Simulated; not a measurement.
The (101) surface of beta Mo2N in its 1x1 cell (cut with top plane Mo, bottom plane Mo), outermost plane spacing 0.86 Å in the ideal cut (one of several cuts of this face), with 2 Mo a cell over the bulk's ratio

These are PBE (plane waves to 420 eV, PAW) values and carry that method's errors.

Model: 20-atom slab, Mo14N6, 12.1 Å thick at the start, 10x8x1 mesh, Fermi-Dirac 0.1 eV, dipole correction, all atoms relaxed; held to the part of the start's symmetry that mesh and held atoms allow; no spin, no spin-orbit, no U.

```
Quantity                                              Value
-----------------------------  ----------------------------
work function of the top face                       3.54 eV
energy released by relaxation                       1.51 eV
cost                           very roughly 40 core-minutes
```
